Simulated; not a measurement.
Input for (AlN)3/(GaN)1 wurtzite (0001) superlattice on AlN:

Input:
```yaml
crystal:
  lattice:
    - [3.130199957, 0.0, 0.0]
    - [-1.565099978, 2.710832681, 0.0]
    - [0.0, 0.0, 10.19811222]
  atoms:
    - { symbol: Al, position: [0.3333333, 0.6666667, 0.0] }
    - { symbol: N, position: [0.3333333, 0.6666667, 0.1850281] }
    - { symbol: Al, position: [0.6666667, 0.3333333, 0.246048] }
    - { symbol: N, position: [0.6666667, 0.3333333, 0.4310761] }
    - { symbol: Al, position: [0.3333333, 0.6666667, 0.492096] }
    - { symbol: N, position: [0.3333333, 0.6666667, 0.6771241] }
    - { symbol: Ga, position: [0.6666667, 0.3333333, 0.7420644] }
    - { symbol: N, position: [0.6666667, 0.3333333, 0.9389801] }
basis:
  ecutwfc: 420
  ecutrho_ratio: 4
  xc_grid: 2
kpoints:
  mp_grid: { grid: [9, 9, 3] }
hamiltonian:
  xc: pbe
  dispersion: none
  pseudopotentials: { kind: paw }
scf:
  n_extra_bands: 9
  occupations: { method: fermi_dirac, width: 0.01 }
output:
  forces: true
  stress: true
  eigenstates:
    kpoints:
      - [0, 0, 0]
      - [0, 0, 0.5]
      - [0.333333333333, 0.333333333333, 0]
      - [0.5, 0, 0]
    e_range: [-4.0, 6.0]
    localisation: true
relax:
  f_tol: 0.02
  max_steps: 60
  cell: { fix: [a, b, angles], stress_tol: 0.08 }
```

The numbers are results of PBE (plane waves to 420 eV, PAW), not measurements. No spin–orbit coupling. Its k-point mesh 9×9×3, Fermi–Dirac width 0.01 eV.

Question: Write the closing report of this run, without the band table and long remarks, to eight decimals at most.

Answer: 
```
SCF converged after 7 iterations
Free energy (F): -6940.619193 eV
Harris-Foulkes:  -6940.619193 eV  (|F-HF|=4.37e-11)
Internal energy: -6940.619193 eV  (E = F + TS)
E sigma→0 (E₀):  -6940.619193 eV
Fermi energy:    9.478482 eV
--- Per-component energies (eV) ---
  E_band       = 22.933214
  E_kinetic    = 723.576724
  E_local      = -3826.692638  (includes V_loc(G=0)·N_el)
  E_nonlocal   = 640.309261
  E_hartree    = 1725.007291
  E_xc         = -433.820385
  E_vxc        = -457.409571  (∫ρ·V_xc dr)
  E_paw        = -3905.537003  (= ΣΔE_a)
  E_vpaw       = -506.865306  (= ΣTr[D̂ρ^β])
  E_aug_tail   = 0.000336  (compensation charges beyond the density's cutoff)
  E_ewald      = -1863.462778
  E_smearing   = 0.000000  (= −TS)
  E_closure    = 0.000000  (closes the sum)
  Σ components = -6940.619193   (vs F -6940.619193, Δ=0.00e0)
--- Forces (eV/Å), atoms counted from 1 ---
  atom   1  Al     0.00000000    0.00000000     0.00032920
  atom   2  N      0.00000000     0.00000000    -0.00093394
  atom   3  Al     0.00000000     0.00000000     0.00025141
  atom   4  N     0.00000000    0.00000000     0.00009872
  atom   5  Al     0.00000000    0.00000000    -0.00001142
  atom   6  N      0.00000000    0.00000000    -0.00341267
  atom   7  Ga    0.00000000     0.00000000     0.00221289
  atom   8  N     0.00000000    0.00000000     0.00148263
  max |Σ_I F_I| component: 1.68e-5 eV/Å
--- Stress (GPa, compression-positive) ---
        2.985070       0.000000       0.000000
       0.000000       2.985070       0.000000
        0.000000       0.000000      -0.011383
  P = ⅓ Tr σ = 1.9863 GPa (19.863 kbar)
--- Relaxed structure (6 steps of the walk, 5 accepted, 1 SCFs on fresh bases) ---
  F+E_penalty+E_count = -6940.61919259 eV   max|allowed force component| = 3.415e-3 eV/Å   (the final SCF, on the basis selected at the relaxed cell)
  cell:  # Å, volume = 86.5276 Å³
    - [3.13019996, 0.0, 0.0]
    - [-1.56509998, 2.71083268, 0.0]
    - [0.0, 0.0, 10.19717891]
  atoms:
    - { symbol: Al, position: [0.33333333, 0.66666667, -0.00211773] }
    - { symbol: N, position: [0.33333333, 0.66666667, 0.18526246] }
    - { symbol: Al, position: [0.66666667, 0.33333333, 0.24438405] }
    - { symbol: N, position: [0.66666667, 0.33333333, 0.43164465] }
    - { symbol: Al, position: [0.33333333, 0.66666667, 0.49050350] }
    - { symbol: N, position: [0.33333333, 0.66666667, 0.67770910] }
    - { symbol: Ga, position: [0.66666667, 0.33333333, 0.74523097] }
    - { symbol: N, position: [0.66666667, 0.33333333, 0.93979980] }
```

Cost: very roughly 50 core-seconds.
